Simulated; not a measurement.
Cell and atoms of liquid or glassy (it is in mid-quench) germanium (Ge$_{40}$): The frame is taken from the quench, at a set temperature of 1015 K (mean kinetic temperature of the ramp that ends there 1021 K), run with the CHGNet potential and a short-range wall. The volume is set by the preparation, not predicted. It is a model cell: composition and starting density were chosen by hand, and all elements were melted together. Levels lie close to the Fermi energy in this frame, and no moments were tried. The stretch lasted under a few ps.

```
Ge
1.0
    9.69437     0.00000     0.00000
    0.00000     9.69437     0.00000
    0.00000     0.00000     9.69437
Ge
40
Direct
  0.56866   0.19353   0.62815
  0.47454   0.48945   0.48236
  0.39563   0.18871   0.24621
  0.52393   0.61378   0.22574
  0.69594   0.58534   0.02256
  0.84268   0.91678   0.07112
  0.24649   0.73803   0.64594
  0.73946   0.06910   0.40662
  0.58820   0.88405   0.24108
  0.60332   0.67412   0.77305
  0.90896   0.32724   0.13890
  0.37823   0.50634   0.72969
  0.12673   0.65584   0.40535
  0.93850   0.71451   0.93339
  0.82285   0.09421   0.66978
  0.20887   0.98891   0.61342
  0.71666   0.17195   0.99324
  0.08976   0.33708   0.78773
  0.13130   0.91272   0.13404
  0.99592   0.17271   0.96032
  0.87249   0.44253   0.88287
  0.92817   0.76986   0.25929
  0.37188   0.11970   0.78106
  0.77033   0.81269   0.62300
  0.55300   0.96903   0.98043
  0.97001   0.92495   0.49562
  0.21883   0.80813   0.91201
  0.30022   0.93888   0.32997
  0.89022   0.27993   0.41429
  0.21110   0.44920   0.22748
  0.44952   0.96161   0.54820
  0.02776   0.60644   0.70738
  0.50890   0.36634   0.98169
  0.71510   0.57956   0.48161
  0.23831   0.13147   0.00274
  0.31261   0.29128   0.51441
  0.12669   0.24241   0.36497
  0.65506   0.31035   0.28713
  0.85695   0.41349   0.63919
  0.32560   0.52889   0.00250
```

Level of theory: PBE, scalar-relativistic without spin-orbit coupling (plane waves to 420 eV, PAW). Sampling: one k-point at (1/4, 1/4, 1/4); Fermi-Dirac width 0.1 eV; no spin polarisation. One k-point is coarse where levels lie close to the Fermi energy, as here: forces can move by some tenths of an eV/Å on a denser mesh.

Problem. What static pressure (without the ions' kinetic part) does the frame have on this sampling and cutoff?

Solution. 1.38 GPa

Problem. List the forces that the calculation returns.

Solution. 
```tsv
atom	Fx	Fy	Fz
Ge1	0.42	0.43	-0.30
Ge2	0.06	0.30	-0.64
Ge3	-0.21	0.20	-0.47
Ge4	-0.25	-0.12	-0.05
Ge5	-0.26	0.31	-0.02
Ge6	-0.58	0.80	-0.69
Ge7	0.59	-1.07	-0.04
Ge8	-0.68	-0.80	-0.39
Ge9	-0.14	-0.08	-0.09
Ge10	-0.17	0.13	0.56
Ge11	0.09	0.99	0.69
Ge12	-0.08	0.30	0.17
Ge13	0.31	-0.09	-0.30
Ge14	0.35	0.29	-0.10
Ge15	0.02	0.39	0.46
Ge16	-1.44	1.19	0.20
Ge17	-0.15	0.32	0.13
Ge18	1.59	0.18	-1.14
Ge19	-0.26	-0.15	0.11
Ge20	-0.90	-1.34	-0.20
Ge21	-0.81	0.19	1.70
Ge22	0.17	-0.51	0.91
Ge23	-0.07	0.16	0.33
Ge24	-0.23	-0.14	0.28
Ge25	-0.58	-0.64	-0.17
Ge26	0.31	-0.36	-0.52
Ge27	0.44	-0.56	0.22
Ge28	0.28	-0.03	0.11
Ge29	-0.28	0.25	0.41
Ge30	-0.23	0.08	0.10
Ge31	1.70	-0.49	-0.24
Ge32	-0.18	0.34	-0.56
Ge33	0.78	-0.71	0.13
Ge34	0.36	0.38	-0.12
Ge35	0.95	-0.17	0.75
Ge36	0.78	-0.12	1.18
Ge37	0.22	-0.87	-1.12
Ge38	-0.64	0.17	-0.43
Ge39	-0.45	-0.39	-1.24
Ge40	-0.82	1.24	0.41
```
(forces in eV/Å)
